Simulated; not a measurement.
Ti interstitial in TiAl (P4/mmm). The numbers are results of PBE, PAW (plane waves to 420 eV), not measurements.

Input:

Input:
```yaml
crystal:
  lattice:
    - [8.46763929, 0.0, 0.0]
    - [0.0, 8.46763929, 0.0]
    - [0.0, 0.0, 8.1529671]
  atoms:
    - { symbol: Ti, position: [0.1666666667, 0.1666666667, 0.25] }
    - { symbol: Al, position: [0.0, 0.0, 0.0] }
    - { symbol: Ti, position: [0.1666666667, 0.1666666667, 0.75] }
    - { symbol: Al, position: [0.0, 0.0, 0.5] }
    - { symbol: Ti, position: [0.1666666667, 0.5, 0.25] }
    - { symbol: Al, position: [0.0, 0.3333333333, 0.0] }
    - { symbol: Ti, position: [0.1666666667, 0.5, 0.75] }
    - { symbol: Al, position: [0.0, 0.3333333333, 0.5] }
    - { symbol: Ti, position: [0.1666666667, 0.8333333333, 0.25] }
    - { symbol: Al, position: [0.0, 0.6666666667, 0.0] }
    - { symbol: Ti, position: [0.1666666667, 0.8333333333, 0.75] }
    - { symbol: Al, position: [0.0, 0.6666666667, 0.5] }
    - { symbol: Ti, position: [0.5, 0.1666666667, 0.25] }
    - { symbol: Al, position: [0.3333333333, 0.0, 0.0] }
    - { symbol: Ti, position: [0.5, 0.1666666667, 0.75] }
    - { symbol: Al, position: [0.3333333333, 0.0, 0.5] }
    - { symbol: Ti, position: [0.5, 0.5, 0.25] }
    - { symbol: Al, position: [0.3333333333, 0.3333333333, 0.0] }
    - { symbol: Ti, position: [0.5, 0.5, 0.75] }
    - { symbol: Al, position: [0.3333333333, 0.3333333333, 0.5] }
    - { symbol: Ti, position: [0.5, 0.8333333333, 0.25] }
    - { symbol: Al, position: [0.3333333333, 0.6666666667, 0.0] }
    - { symbol: Ti, position: [0.5, 0.8333333333, 0.75] }
    - { symbol: Al, position: [0.3333333333, 0.6666666667, 0.5] }
    - { symbol: Ti, position: [0.8333333333, 0.1666666667, 0.25] }
    - { symbol: Al, position: [0.6666666667, 0.0, 0.0] }
    - { symbol: Ti, position: [0.8333333333, 0.1666666667, 0.75] }
    - { symbol: Al, position: [0.6666666667, 0.0, 0.5] }
    - { symbol: Ti, position: [0.8333333333, 0.5, 0.25] }
    - { symbol: Al, position: [0.6666666667, 0.3333333333, 0.0] }
    - { symbol: Ti, position: [0.8333333333, 0.5, 0.75] }
    - { symbol: Al, position: [0.6666666667, 0.3333333333, 0.5] }
    - { symbol: Ti, position: [0.8333333333, 0.8333333333, 0.25] }
    - { symbol: Al, position: [0.6666666667, 0.6666666667, 0.0] }
    - { symbol: Ti, position: [0.8333333333, 0.8333333333, 0.75] }
    - { symbol: Al, position: [0.6666666667, 0.6666666667, 0.5] }
    - { symbol: Ti, position: [0.175067, 0.166667, 0.0] }
  host:
    repeats: [3, 3, 2]
    atoms:
      - { symbol: Ti, position: [0.5, 0.5, 0.5] }
      - { symbol: Al, position: [0.0, 0.0, 0.0] }
basis:
  ecutwfc: 420
  ecutrho_ratio: 4
  xc_grid: 2
kpoints:
  mp_grid: { grid: [4, 4, 5], shift: [0.5, 0.5, 0.0] }
hamiltonian:
  xc: pbe
  dispersion: none
  pseudopotentials: { kind: paw }
scf:
  n_extra_bands: 38
  occupations: { method: fermi_dirac, width: 0.05 }
relax:
  f_tol: 0.02
  max_steps: 90
checkpoint:
  write: qp0m0.run
  write_every: 1000
output:
  forces: true
```

Output (later SCF tables left out, long numbers rounded):

```
WARN the atoms were moved onto the symmetric positions of the space group found under crystal.symmetry.tolerance 1.0e-5 (fractional …
Relaxation: its limit of steps is 90 (relax.max_steps)
WARN dft: RAYON_NUM_THREADS=4 ignored (pool sized by the plan → 4); use --threads N
Pseudopotentials: kind: paw
Pseudopotential: Ti, paw, valence charge 12
Pseudopotential: Al, paw, valence charge 3
Functional definition: PBE
Crystal: 37 atoms, lattice volume = 584.575 Å³
Basis set: ecut = 420 eV, 11435 PW (Γ), exchange–correlation on 120×120×120 points (8 copies of the dense FFT grid, shifted against one another)
Bands: 179, of which v1, the nominal top of the filled ones, is band 141 counted from 1 (140 counted from 0)
Symmetry: 4 space group operations
Space group: Pmm2 (ITA 25), of the structure as read, at distance tolerance 8.4e-5 Å
k-points: 12 of 80 (time reversal used)
Initial density: superposition of atomic densities (neutral atoms: chi_scale 0, normalization atom), corrected by the library's trained network
Initial wavefunctions: pseudopotential atomic-orbital guess
Eigensolver: davidson
Functional: x = pbe(κ = 0.804, μ = 0.219515), c = pbe(β = 0.066725)
SCF iter   1: F=—  HF=-57172.125375 eV  |F-HF|=—  |Δ(HF+E_count)|=         —  Δρ=1.04e-2  dr2=1.24e0  ethr=1.77e-3  ⟨swp⟩=6.2  Hψ=9017  notcnv=0  defer=5
all-band conjugate gradients solve this SCF's bands
preconditioner: auto → Kerker (q_TF=auto, 2.416 Å⁻¹)
SCF iter   2: F=—  HF=-57172.042189 eV  |F-HF|=—  |Δ(HF+E_count)|=   8.32e-2  Δρ=4.82e-3  dr2=3.05e-1  ethr=4.40e-4  ⟨swp⟩=1.4  Hψ=2479  notcnv=0  defer=21
SCF iter   3: F=—  HF=-57172.019876 eV  |F-HF|=—  |Δ(HF+E_count)|=   2.23e-2  Δρ=1.02e-3  dr2=1.32e-2  ethr=1.08e-4  ⟨swp⟩=1.8  Hψ=2230  notcnv=0  defer=72
SCF iter   4: F=—  HF=-57172.018831 eV  |F-HF|=—  |Δ(HF+E_count)|=   1.05e-3  Δρ=3.06e-4  dr2=7.24e-4  ethr=4.70e-6  ⟨swp⟩=2.0  Hψ=2611  notcnv=0  defer=72
SCF iter   5: F=—  HF=-57172.018991 eV  |F-HF|=—  |Δ(HF+E_count)|=   1.60e-4  Δρ=7.41e-5  dr2=4.71e-5  ethr=2.57e-7  ⟨swp⟩=2.0  Hψ=2848  notcnv=0  defer=84
SCF iter   6: F=-57172.018980 eV  HF=-57172.018983 eV  |F-HF|=3.00e-6  |Δ(HF+E_count)|=   8.31e-6  Δρ=2.05e-5  dr2=3.95e-6  ethr=3.55e-9  ⟨swp⟩=4.2  Hψ=6348  notcnv=0
SCF 1 converged in 6 iterations: F = -57172.018980 eV  dr2 = 3.95e-6
relax step   1: F+E_penalty+E_count = -57172.01897982 eV  Δ(F+E_penalty+E_count) = +0.000e0 eV  max|allowed force component| = 6.461e0 eV/Å  Δτ_max = 0.0000 Å  (6 SCF iters, dr2 threshold 1.00e-5 eV, accepted)
relax step   2: F+E_penalty+E_count = -57176.61037071 eV  Δ(F+E_penalty+E_count) = -4.591e0 eV  max|allowed force component| = 2.751e0 eV/Å  Δτ_max = 0.1949 Å  (9 SCF iters, dr2 threshold 1.00e-4 eV, accepted)
relax step   3: F+E_penalty+E_count = -57177.82477537 eV  Δ(F+E_penalty+E_count) = -1.214e0 eV  max|allowed force component| = 1.504e0 eV/Å  Δτ_max = 0.2000 Å  (7 SCF iters, dr2 threshold 1.00e-4 eV, accepted)
relax step   4: F+E_penalty+E_count = -57178.73953430 eV  Δ(F+E_penalty+E_count) = -9.148e-1 eV  max|allowed force component| = 4.796e-1 eV/Å  Δτ_max = 0.1254 Å  (7 SCF iters, dr2 threshold 1.00e-4 eV, accepted)
relax step   5: F+E_penalty+E_count = -57178.82157315 eV  Δ(F+E_penalty+E_count) = -8.204e-2 eV  max|allowed force component| = 1.991e-1 eV/Å  Δτ_max = 0.2000 Å  (7 SCF iters, dr2 threshold 2.34e-5 eV, accepted)
relax step   6: F+E_penalty+E_count = -57178.83561778 eV  Δ(F+E_penalty+E_count) = -1.404e-2 eV  max|allowed force component| = 9.744e-2 eV/Å  Δτ_max = 0.0878 Å  (6 SCF iters, dr2 threshold 4.03e-6 eV, accepted)
relax step   7: F+E_penalty+E_count = -57178.84174100 eV  Δ(F+E_penalty+E_count) = -6.123e-3 eV  max|allowed force component| = 9.534e-2 eV/Å  Δτ_max = 0.0745 Å  (6 SCF iters, dr2 threshold 1.64e-6 eV, accepted)
relax step   8: F+E_penalty+E_count = -57178.84553096 eV  Δ(F+E_penalty+E_count) = -3.790e-3 eV  max|allowed force component| = 1.104e-2 eV/Å  Δτ_max = 0.0203 Å  (6 SCF iters, dr2 threshold 2.18e-6 eV, accepted)
relax step   9: F+E_penalty+E_count = -57178.84553103 eV  Δ(F+E_penalty+E_count) = -7.196e-8 eV  max|allowed force component| = 1.104e-2 eV/Å  Δτ_max = 0.0000 Å  (6 SCF iters, accepted)
the relaxation is at rest under the 4 symmetry operations that the run kept from its start: a minimum is not shown …
SCF converged after 6 iterations
Stability not checked: this state was not tested for a lower state beside it, because too few of the mixer's solves of this state at the end of the SCF gave a …
Free energy (F): -57178.845531 eV
Harris-Foulkes:  -57178.845531 eV  (|F-HF|=1.46e-11)
Internal energy: -57178.579010 eV  (E = F + TS)
E sigma→0 (E₀):  -57178.712271 eV
Entropy (-TS):   -0.266521 eV (-7.203 meV/atom)
Fermi energy:    11.397099 eV
--- Per-component energies (eV) ---
  E_band       = -3026.517401
  E_kinetic    = 5637.593159
  E_local      = -20316.218795  (includes V_loc(G=0)·N_el)
  E_nonlocal   = 361.368388
  E_hartree    = 8744.113309
  E_xc         = -2586.169846
  E_vxc        = -2863.260567  (∫ρ·V_xc dr)
  E_paw        = -28333.738054  (= ΣΔE_a)
  E_vpaw       = -3334.228529  (= ΣTr[D̂ρ^β])
  E_aug_tail   = 0.002323  (compensation charges beyond the density's cutoff)
  E_ewald      = -20685.529494
  E_smearing   = -0.266521  (= −TS)
  E_closure    = -0.000000  (closes the sum)
  Σ components = -57178.845531   (vs F -57178.845531, Δ=0.00e0)
  [band-id]    e_kinetic+e_local+e_nonlocal+2·e_hartree+e_vxc+e_vpaw+e_augmentation_tail = -3026.517403   (vs E_band -3026.517401, Δ=-2.10e-6)
--- Forces (eV/Å), atoms counted from 1 ---
  atom   1  Ti     0.01103778     0.00000000     0.00662445
  atom   2  Al    -0.00423789     0.00401179     0.00000000
  atom   3  Ti     0.01103778     0.00000000    -0.00662445
  atom   4  Al     0.00157350    -0.00402567     0.00000000
  atom   5  Ti     0.00145374     0.00248063     0.00101371
  atom   6  Al    -0.00423789    -0.00401179     0.00000000
  atom   7  Ti     0.00145374     0.00248063    -0.00101371
  atom   8  Al     0.00157350     0.00402567     0.00000000
  atom   9  Ti     0.00145374    -0.00248063     0.00101371
  atom  10  Al    -0.00731180     0.00000000     0.00000000
  atom  11  Ti     0.00145374    -0.00248063    -0.00101371
  atom  12  Al    -0.00443690     0.00000000     0.00000000
  atom  13  Ti    -0.00513249     0.00000000    -0.00105294
  atom  14  Al    -0.00685535    -0.00656780     0.00000000
  atom  15  Ti    -0.00513249     0.00000000     0.00105294
  atom  16  Al    -0.00611684     0.00428972     0.00000000
  atom  17  Ti     0.00260877     0.00254845    -0.00582723
  atom  18  Al    -0.00685535     0.00656780     0.00000000
  atom  19  Ti     0.00260877     0.00254845     0.00582723
  atom  20  Al    -0.00611684    -0.00428972     0.00000000
  atom  21  Ti     0.00260877    -0.00254845    -0.00582723
  atom  22  Al     0.00078203     0.00000000     0.00000000
  atom  23  Ti     0.00260877    -0.00254845     0.00582723
  atom  24  Al     0.00416138     0.00000000     0.00000000
  atom  25  Ti     0.00055600    -0.00000000    -0.00214577
  atom  26  Al    -0.00079363     0.00131254     0.00000000
  atom  27  Ti     0.00055600    -0.00000000     0.00214577
  atom  28  Al     0.00003335    -0.00487974     0.00000000
  atom  29  Ti     0.00207097    -0.00076798     0.00334909
  atom  30  Al    -0.00079363    -0.00131254     0.00000000
  atom  31  Ti     0.00207097    -0.00076798    -0.00334909
  atom  32  Al     0.00003335     0.00487974     0.00000000
  atom  33  Ti     0.00207097     0.00076798     0.00334909
  atom  34  Al     0.00742845     0.00000000     0.00000000
  atom  35  Ti     0.00207097     0.00076798    -0.00334909
  atom  36  Al    -0.00296231     0.00000000     0.00000000
  atom  37  Ti    -0.00232503     0.00000000     0.00000000
  max |Σ_I F_I| component: 1.41e-6 eV/Å
--- Band table ---
  band table: none
--- Relaxed structure (9 steps of the walk, 9 accepted, 0 SCFs on fresh bases) ---
  F+E_penalty+E_count = -57178.84553103 eV   max|allowed force component| = 1.104e-2 eV/Å
  atoms:
    - { symbol: Ti, position: [0.150713, 0.166667, 0.290450] }
    - { symbol: Al, position: [-0.025713, -0.020753, -3.45036e-20] }
    - { symbol: Ti, position: [0.150713, 0.166667, 0.709550] }
    - { symbol: Al, position: [-0.010082, -0.010864, 0.5] }
    - { symbol: Ti, position: [0.170028, 0.492626, 0.235560] }
    - { symbol: Al, position: [-0.025713, 0.354086, -3.45036e-20] }
    - { symbol: Ti, position: [0.170028, 0.492626, 0.764440] }
    - { symbol: Al, position: [-0.010082, 0.344197, 0.5] }
    - { symbol: Ti, position: [0.170028, 0.840708, 0.235560] }
    - { symbol: Al, position: [-0.004347, 0.666667, -3.45036e-20] }
    - { symbol: Ti, position: [0.170028, 0.840708, 0.764440] }
    - { symbol: Al, position: [0.007868, 0.666667, 0.5] }
    - { symbol: Ti, position: [0.481022, 0.166667, 0.231044] }
    - { symbol: Al, position: [0.378065, -0.047091, -3.45036e-20] }
    - { symbol: Ti, position: [0.481022, 0.166667, 0.768956] }
    - { symbol: Al, position: [0.334925, -0.003705, 0.5] }
    - { symbol: Ti, position: [0.505753, 0.503679, 0.268606] }
    - { symbol: Al, position: [0.378065, 0.380424, -3.45036e-20] }
    - { symbol: Ti, position: [0.505753, 0.503679, 0.731394] }
    - { symbol: Al, position: [0.334925, 0.337038, 0.5] }
    - { symbol: Ti, position: [0.505753, 0.829654, 0.268606] }
    - { symbol: Al, position: [0.337238, 0.666667, -3.45036e-20] }
    - { symbol: Ti, position: [0.505753, 0.829654, 0.731394] }
    - { symbol: Al, position: [0.325761, 0.666667, 0.5] }
    - { symbol: Ti, position: [0.828210, 0.166667, 0.244521] }
    - { symbol: Al, position: [0.671566, -0.004995, -3.45036e-20] }
    - { symbol: Ti, position: [0.828210, 0.166667, 0.755479] }
    - { symbol: Al, position: [0.662636, 0.007257, 0.5] }
    - { symbol: Ti, position: [0.832602, 0.503212, 0.257902] }
    - { symbol: Al, position: [0.671566, 0.338328, -3.45036e-20] }
    - { symbol: Ti, position: [0.832602, 0.503212, 0.742098] }
    - { symbol: Al, position: [0.662636, 0.326076, 0.5] }
    - { symbol: Ti, position: [0.832602, 0.830121, 0.257902] }
    - { symbol: Al, position: [0.664072, 0.666667, -3.45036e-20] }
    - { symbol: Ti, position: [0.832602, 0.830121, 0.742098] }
    - { symbol: Al, position: [0.673995, 0.666667, 0.5] }
    - { symbol: Ti, position: [0.194262, 0.166667, -3.45036e-20] }
```
